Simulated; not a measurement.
Base system: a 16-atom supercell of AlN in the zinc blende structure (space group F-43m, No. 216; a = 4.370 Å) at its relaxed geometry.

Computed with r2SCAN (PAW; 500 eV plane waves; spin-orbit coupling left out).

Before the change:

| Property | Result |
|---|---|
| Pressure | 0.0 GPa |

It is then changed as follows: a neutral Li interstitial (started 1.78 Å from the nearest host atom), atoms relaxed at fixed cell, starting from a slightly rattled geometry.

### Question
Estimate the effect on the pressure, final site of the added atom and largest displacement of a host atom from its site in the perfect cell.

### Answer
The pressure goes from zero to 7.0 GPa; the final site of the added atom comes out as 4 N at 1.87 Å (tetrahedral); the largest displacement of a host atom from its site in the perfect cell amounts to 0.08 Å.

The magnetic state is the one reached from the starting moments; the real material's order can differ, and small cells can't hold many antiferromagnetic ones. In so small a cell the defect repeats every few ångströms: this is an ordered compound, not a dilute defect. A case with no gap was solved on a k-mesh chosen for an insulator, which is coarse for it. Seeded moments were not kept for Li interstitial (started 1.78 Å from the nearest host atom). The defect cell is spin-polarised and ends with 0.1 μB. This is not the structure that AlN has at room temperature and ambient pressure.
